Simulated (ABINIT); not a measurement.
**Worked example: self-consistent single point of ZnO (P6_3mc, 4 atoms in the cell) in ABINIT**

Method: PBE, PAW (JTH v2.0 PBE PAW) (plane waves; ABINIT).

Input:

```
# ZnO, JTH v2.0 PBE PAW
pp_dirpath "./"
pseudos "Zn.GGA_PBE-JTH.xml, O.GGA_PBE-JTH.xml"
acell 3*1.0 Angstrom
rprim
         3.2373498032    0.0000000457    0.0000000000
        -1.6186749411    2.8036271476    0.0000000000
         0.0000000000    0.0000000000    5.2220600000
natom 4
ntypat 2
znucl 30 8
typat 1 1 2 2
xcart
         3.0588522239    1.7660292124    4.9399538785
        -0.0000000498    3.5320583385    0.0058222753
         3.0588522239    1.7660292124    8.6813085079
        -0.0000000498    3.5320583385    3.7471769047
ecut 30
pawecutdg 60
pawxcdev 0
occopt 3
tsmear 0.00073499
nband 24
kptopt 1
ngkpt 8 8 5
nshiftk 1
shiftk 0 0 0
nstep 60
toldfe 1.0e-09
prtwf 0
prtden 0
prtvol 1
enunit 2
```

Log, with long lists cut:

```
 Symmetries : space group P6_3 m c (#186); Bravais hP (primitive hexag.)

 -outvars: echo values of preprocessed input variables --------
            acell      1.8897261329E+00  1.8897261329E+00  1.8897261329E+00 Bohr
             ecut      3.00000000E+01 Hartree
           enunit           2
              ixc     -101130
         kptrlatt        8    0    0      0    8    0      0    0    5
          kptrlen      4.89416362E+01
            natom           4
            nband          24
            ngfft          32      32      50
          ngfftdg          45      45      72
             nkpt          30
            nstep          60
             nsym          12
           ntypat           2
           occopt           3
        pawecutdg      6.00000000E+01 Hartree
         pawxcdev           0
            rprim      3.2373498032E+00  4.5700000000E-08  0.0000000000E+00
                      -1.6186749411E+00  2.8036271476E+00  0.0000000000E+00
                       0.0000000000E+00  0.0000000000E+00  5.2220600000E+00
          spgroup         186
           toldfe      1.00000000E-09 Hartree
           tsmear      7.34990000E-04 Hartree
            typat      1  1  2  2
           useylm           1
             xred      6.6666666447E-01  3.3333333115E-01  5.0059000000E-01
                       3.3333333114E-01  6.6666666448E-01  5.8999999826E-04
                       6.6666666447E-01  3.3333333115E-01  8.7971999834E-01
                       3.3333333114E-01  6.6666666448E-01  3.7971999834E-01
            znucl       30.00000    8.00000

== DATASET  1 ==================================================================

 Real(R)+Recip(G) space primitive vectors, cartesian coordinates (Bohr,Bohr^-1):
 R(1)=  6.1177045  0.0000001  0.0000000  G(1)=  0.1634600  0.0943737  0.0000000
 R(2)= -3.0588523  5.2980875  0.0000000  G(2)= -0.0000000  0.1887474  0.0000000
 R(3)=  0.0000000  0.0000000  9.8682632  G(3)=  0.0000000  0.0000000  0.1013350
 Unit cell volume ucvol=  3.1985147E+02 bohr^3
 Angles (23,13,12)=  9.00000000E+01  9.00000000E+01  1.20000000E+02 degrees

 Coarse grid specifications (used for wave-functions):

 getcut: wavevector=  0.0000  0.0000  0.0000  ngfft=  32  32  50
         ecut(hartree)=     30.000   => boxcut(ratio)=   2.05496

 Fine grid specifications (used for densities):

 getcut: wavevector=  0.0000  0.0000  0.0000  ngfft=  45  45  72
         ecut(hartree)=     60.000   => boxcut(ratio)=   2.06264

   9.24308564E+02                                ecore*ucvol(ha*bohr**3)

_setup2: Arith. and geom. avg. npw (full set) are    2510.703    2510.680

--- !BeginCycle
solver: {iscf: 17, nstep: 60, nline: 4, wfoptalg: 10, }
tolerances: {toldfe: 1.00E-09, }
...

     iter   Etot(hartree)      deltaE(h)  residm     nres2
 ETOT  1  -159.08509066892    -1.591E+02 8.024E+00 1.566E+01
 ETOT  2  -161.07490134755    -1.990E+00 5.740E-01 7.702E+01
 ETOT  3  -160.99925034347     7.565E-02 3.743E-01 3.305E+01
 ETOT  4  -160.95990069232     3.935E-02 6.272E-02 2.593E+00
 ETOT  5  -160.98796540503    -2.806E-02 2.767E-02 1.091E+01
 ETOT  6  -160.98803495367    -6.955E-05 4.151E-02 9.474E+00
   [... 20 lines left out ...]
 ETOT 27  -160.97893831816     1.425E-07 7.940E-04 5.137E-06
 ETOT 28  -160.97893832121    -3.046E-09 9.360E-04 3.605E-07
 ETOT 29  -160.97893833500    -1.379E-08 5.797E-04 1.230E-07
 ETOT 30  -160.97893833537    -3.705E-10 6.942E-04 1.056E-07
 ETOT 31  -160.97893833537     5.286E-12 3.713E-04 6.594E-08

 At SCF step   31, etot is converged :
  for the second time, diff in etot=  5.286E-12 < toldfe=  1.000E-09

 Cartesian components of stress tensor (hartree/bohr^3)
  sigma(1 1)= -1.62992686E-04  sigma(3 2)=  0.00000000E+00
  sigma(2 2)= -1.62992685E-04  sigma(3 1)=  0.00000000E+00
  sigma(3 3)= -1.65177065E-04  sigma(2 1)= -2.44800568E-13

 ----iterations are completed or convergence reached----

 reduced coordinates (array xred) for    4 atoms
       0.666666664475      0.333333331149      0.500589999998
       0.333333331141      0.666666664482      0.000589999998
       0.666666664475      0.333333331149      0.879719998338
       0.333333331141      0.666666664482      0.379719998338
 cartesian forces (eV/Angstrom) at end:
    1      0.00000000000000    -0.00000000000000    -0.00369644474738
    2     -0.00000000000000     0.00000000000000    -0.00369644474738
    3      0.00000000000000     0.00000000000000     0.00369644474738
    4     -0.00000000000000    -0.00000000000000     0.00369644474738
 frms,max,avg= 2.1341434E-03 3.6964447E-03   0.000E+00  0.000E+00  1.252E-03 e/A
 length scales=  1.889726132886  1.889726132886  1.889726132886 bohr
              =  1.000000000000  1.000000000000  1.000000000000 angstroms
 Fermi (or HOMO) energy (hartree) =   0.24178   Average Vxc (hartree)=  -0.37691
 Eigenvalues (hartree) for nkpt=  30  k points:
 kpt#   1, nband= 24, wtk=  0.00313, kpt=  0.0000  0.0000  0.0000 (reduced coord)
  -0.43892   -0.41222    0.01623    0.01623    0.01785    0.01863    0.02337    0.02337
   0.05986    0.05986    0.06766    0.06766    0.07791    0.19759    0.19759    0.22357
   0.22692    0.22692    0.25608    0.41957    0.52865    0.70187    0.70187    0.74169
      occupation numbers for kpt#   1
   2.00000    2.00000    2.00000    2.00000    2.00000    2.00000    2.00000    2.00000
   2.00000    2.00000    2.00000    2.00000    2.00000    2.00000    2.00000    2.00000
   2.00000    2.00000    0.00000    0.00000    0.00000    0.00000    0.00000    0.00000
 prteigrs : prtvol=0 or 1, do not print more k-points.

 Fermi (or HOMO) energy (eV) =   6.57913   Average Vxc (eV)= -10.25636
 Eigenvalues (   eV  ) for nkpt=  30  k points:
 kpt#   1, nband= 24, wtk=  0.00313, kpt=  0.0000  0.0000  0.0000 (reduced coord)
 -11.94362  -11.21708    0.44159    0.44159    0.48583    0.50689    0.63582    0.63582
   1.62887    1.62887    1.84118    1.84118    2.12005    5.37676    5.37676    6.08363
   6.17470    6.17470    6.96823   11.41703   14.38533   19.09888   19.09888   20.18249
 prteigrs : prtvol=0 or 1, do not print more k-points.

--- !EnergyTerms
comment             : Components of total free energy in Hartree
kinetic             :  2.84358655814858E+01
hartree             :  4.04070741354758E+01
xc                  : -9.37667784097767E+00
Ewald energy        : -1.09034019809717E+02
psp_core            :  2.88980557190607E+00
local_psp           : -1.49117478585141E+02
spherical_terms     :  3.48165528650380E+01
internal            : -1.60978878081930E+02
'-kT*entropy'       : -6.79857821149683E-13
total_energy        : -1.60978878081931E+02
total_energy_eV     : -4.38045804483955E+03
...

-Cartesian components of stress tensor (GPa)         [Pressure=  4.8168E+00 GPa]
- sigma(1 1)= -4.79540957E+00  sigma(3 2)=  0.00000000E+00
- sigma(2 2)= -4.79540955E+00  sigma(3 1)=  0.00000000E+00
- sigma(3 3)= -4.85967620E+00  sigma(2 1)= -7.20228016E-09

 Calculation completed.
```

The run converged in 31 iterations.

The starting cell comes from a database of computed structures (which also holds hypothetical and non-ambient phases and stackings), without a prior relaxation at this level. With a pressure of about 5 GPa the cell is away from its equilibrium volume at this level.

Cost on one core of a shared machine: roughly 3 min.
